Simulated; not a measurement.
## A computed series for ZnCu2SnSe4: point defects

The parent structure is a 16-atom supercell of ZnCu$_{2}$SnSe$_{4}$ (space group I-4, No. 82) at its relaxed geometry.

```
CELL_PARAMETERS angstrom
     -5.69923     5.69923     0.00000
      2.84961     2.84961     5.69125
      2.84961     2.84961    -5.69125
ATOMIC_POSITIONS crystal
  Cu 0.00000 0.00000 0.00000
  Cu 0.50000 0.50000 0.50000
  Cu 0.25000 0.50000 0.00000
  Cu 0.75000 0.00000 0.50000
  Zn 0.75000 0.50000 0.00000
  Zn 0.25000 0.00000 0.50000
  Sn 0.00000 0.50000 0.50000
  Sn 0.50000 0.00000 0.00000
  Se 0.00385 0.63303 0.89289
  Se 0.50385 0.13303 0.39289
  Se 0.99615 0.10711 0.36697
  Se 0.49615 0.60711 0.86697
  Se 0.73704 0.63378 0.37392
  Se 0.23704 0.13378 0.87392
  Se 0.26296 0.62608 0.36622
  Se 0.76296 0.12608 0.86622
```

One neutral defect a cell, atoms relaxed at fixed cell.

Computed with r2SCAN, PAW, 500 eV (scalar-relativistic without spin-orbit coupling).

```json
[
 {"variant": "perfect supercell", "pressure": "0.0 GPa", "largest displacement of a host atom from its site in the perfect cell": "–"},
 {"variant": "Sn interstitial (started 2.35 Å from the nearest host atom)", "pressure": "6.7 GPa", "largest displacement of a host atom from its site in the perfect cell": "0.48 Å"},
 {"variant": "Se on a Cu site (antisite), symmetric start", "pressure": "3.7 GPa", "largest displacement of a host atom from its site in the perfect cell": "0.58 Å"},
 {"variant": "Zn vacancy", "pressure": "-1.9 GPa", "largest displacement of a host atom from its site in the perfect cell": "0.12 Å"}
]
```

The cell is small, so the values are those of an ordered compound at a high defect concentration; dilute-limit values will differ. The mesh was chosen for an insulator and is coarse for the gapless case. Defects with a symmetric start kept the site's symmetry and may sit on a saddle; the others started slightly shaken. All final runs are without spin polarisation.
